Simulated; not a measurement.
Starting geometry of a relaxation of a model of amorphous Bi$_{20}$Se$_{30}$, as a machine-learned potential (CHGNet) left it. It is a model cell: composition and starting density were chosen by hand, and all elements were melted together.

```yaml
crystal:
  lattice:
    - [11.59766, 0.00000, 0.00000]
    - [0.00000, 11.59766, 0.00000]
    - [0.00000, 0.00000, 11.59766]
  atoms:
    - { symbol: Bi, position: [0.58145, 0.02252, 0.10070] }
    - { symbol: Bi, position: [0.01022, 0.13056, 0.61727] }
    - { symbol: Bi, position: [0.24632, 0.49641, 0.47991] }
    - { symbol: Bi, position: [0.77601, 0.57327, 0.56380] }
    - { symbol: Bi, position: [0.37453, 0.19043, 0.63704] }
    - { symbol: Bi, position: [0.75550, 0.67534, 0.18254] }
    - { symbol: Bi, position: [0.94957, 0.37503, 0.27896] }
    - { symbol: Bi, position: [0.97511, 0.96450, 0.19512] }
    - { symbol: Bi, position: [0.63685, 0.77452, 0.84496] }
    - { symbol: Bi, position: [0.30823, 0.89430, 0.39046] }
    - { symbol: Bi, position: [0.18534, 0.13705, 0.93594] }
    - { symbol: Bi, position: [0.30499, 0.74996, 0.07737] }
    - { symbol: Bi, position: [0.66269, 0.22837, 0.38279] }
    - { symbol: Bi, position: [0.12066, 0.76186, 0.78062] }
    - { symbol: Bi, position: [0.49425, 0.46207, 0.14481] }
    - { symbol: Bi, position: [0.71442, 0.91851, 0.52602] }
    - { symbol: Bi, position: [0.31530, 0.22244, 0.25165] }
    - { symbol: Bi, position: [0.71022, 0.19428, 0.80954] }
    - { symbol: Bi, position: [0.38765, 0.49902, 0.82129] }
    - { symbol: Bi, position: [0.96955, 0.43624, 0.84263] }
    - { symbol: Se, position: [0.54817, 0.36373, 0.71169] }
    - { symbol: Se, position: [0.87096, 0.10741, 0.38200] }
    - { symbol: Se, position: [0.37388, 0.30845, 0.98393] }
    - { symbol: Se, position: [0.08392, 0.19425, 0.16497] }
    - { symbol: Se, position: [0.20241, 0.11876, 0.44508] }
    - { symbol: Se, position: [0.84983, 0.99043, 0.72360] }
    - { symbol: Se, position: [0.50037, 0.70636, 0.21546] }
    - { symbol: Se, position: [0.16613, 0.57238, 0.92888] }
    - { symbol: Se, position: [0.20087, 0.34854, 0.68784] }
    - { symbol: Se, position: [0.55006, 0.02872, 0.84647] }
    - { symbol: Se, position: [0.22696, 0.73980, 0.54722] }
    - { symbol: Se, position: [0.85422, 0.31180, 0.63334] }
    - { symbol: Se, position: [0.00563, 0.51357, 0.46452] }
    - { symbol: Se, position: [0.08467, 0.90386, 0.97112] }
    - { symbol: Se, position: [0.39254, 0.75569, 0.84163] }
    - { symbol: Se, position: [0.88629, 0.66440, 0.76014] }
    - { symbol: Se, position: [0.94369, 0.21145, 0.91080] }
    - { symbol: Se, position: [0.71016, 0.47413, 0.33638] }
    - { symbol: Se, position: [0.25917, 0.47246, 0.23505] }
    - { symbol: Se, position: [0.84772, 0.77623, 0.39655] }
    - { symbol: Se, position: [0.33656, 0.99934, 0.12602] }
    - { symbol: Se, position: [0.78397, 0.88374, 0.04881] }
    - { symbol: Se, position: [0.22814, 0.01929, 0.72445] }
    - { symbol: Se, position: [0.44302, 0.34130, 0.43984] }
    - { symbol: Se, position: [0.91933, 0.50767, 0.08560] }
    - { symbol: Se, position: [0.62742, 0.56719, 0.95684] }
    - { symbol: Se, position: [0.58536, 0.72101, 0.59617] }
    - { symbol: Se, position: [0.53654, 0.01080, 0.37276] }
    - { symbol: Se, position: [0.12977, 0.79102, 0.25761] }
    - { symbol: Se, position: [0.66250, 0.24163, 0.13346] }
```

These are PBE-D3(BJ), scalar-relativistic without spin-orbit coupling, PAW (unnamed code default set, large-core Se) (plane waves to 420 eV) values and carry that method's errors. Sampling: one k-point at (1/4, 1/4, 1/4); Fermi-Dirac width 0.05 eV; no spin polarisation. The cell may change its volume and shape.

Bonds are counted up to Bi-Bi 3.55 Å, Bi-Se 3.30 Å, Se-Se 2.76 Å.

Task: What does the relaxation do?

Result: The energy falls by 111 meV/atom in 17 steps, and the largest force component goes from 0.86 to 0.019 eV/Å. The run converged. The volume changes by -4.0 %, to 1497.9 Å³ (the energy change holds a step of up to some meV/atom where a fresh plane-wave basis is taken at the new cell). Stress components of up to 0.0 GPa stay. Mean coordination at one set of cut-offs (metal atoms count anions alone where O, N, F or Cl are present): Bi 5.10 to 5.35, Se 3.40 to 3.57.

Task: How do the atoms move (Å, apart from the cell's own change and a common shift)?

Result: 
| atom | dx | dy | dz |
|---|---|---|---|
| Se31 | 1.21 | -0.64 | 0.22 |
| Se21 | 0.01 | -1.07 | -0.73 |
| Se32 | -0.45 | 0.83 | 0.83 |
| Se33 | -0.02 | -1.16 | -0.42 |
| Se45 | 0.63 | 0.87 | 0.57 |
| Se46 | 0.93 | -0.31 | 0.45 |
| Se43 | -0.79 | -0.22 | -0.64 |
| Bi5 | -0.32 | -0.42 | -0.77 |
| Se23 | 0.79 | 0.37 | -0.16 |
| Bi20 | -0.39 | 0.62 | 0.46 |
| Bi7 | -0.68 | -0.05 | -0.48 |
| Bi2 | -0.42 | 0.63 | 0.26 |
| Se36 | 0.61 | 0.43 | -0.28 |
| Bi4 | 0.73 | 0.08 | -0.19 |
| Se47 | 0.55 | 0.05 | 0.46 |
| Bi18 | -0.60 | 0.10 | 0.34 |
| Bi17 | -0.46 | 0.08 | -0.50 |
| Se49 | -0.10 | -0.01 | 0.64 |
| Se44 | -0.34 | -0.09 | -0.51 |
| Bi19 | -0.07 | -0.21 | -0.53 |
| Bi11 | -0.22 | -0.30 | -0.42 |
| Bi12 | -0.48 | -0.17 | -0.04 |
| Se30 | -0.29 | -0.17 | 0.37 |
| Se38 | -0.18 | 0.18 | 0.42 |
| Bi14 | 0.40 | -0.09 | -0.25 |
| Se22 | -0.07 | 0.26 | 0.38 |
| Bi16 | -0.05 | 0.36 | 0.29 |
| Se27 | -0.17 | 0.25 | -0.31 |
| Se39 | 0.04 | 0.37 | -0.22 |
| Se26 | -0.24 | 0.30 | 0.18 |
| Se35 | 0.22 | -0.28 | 0.21 |
| Bi1 | 0.05 | -0.21 | 0.32 |
| Se25 | -0.17 | 0.09 | -0.33 |
| Bi8 | -0.07 | -0.03 | 0.38 |
| Bi10 | 0.02 | -0.05 | -0.35 |
| Se28 | 0.17 | -0.23 | -0.14 |
| Se37 | 0.22 | 0.06 | -0.21 |
| Bi9 | -0.07 | -0.03 | 0.29 |
| Bi3 | -0.25 | -0.05 | -0.16 |
| Se24 | -0.11 | -0.02 | -0.25 |
| Se40 | -0.02 | 0.25 | -0.03 |
| Bi15 | 0.11 | 0.05 | 0.22 |
| Se29 | 0.18 | -0.14 | 0.10 |
| Bi13 | -0.21 | 0.07 | 0.08 |
| Se42 | 0.22 | 0.07 | 0.05 |
| Se34 | 0.10 | -0.16 | 0.12 |
| Se50 | 0.16 | -0.12 | 0.01 |
| Se48 | 0.01 | -0.11 | 0.17 |
| Bi6 | -0.11 | 0.14 | 0.06 |
| Se41 | 0.00 | -0.15 | 0.05 |
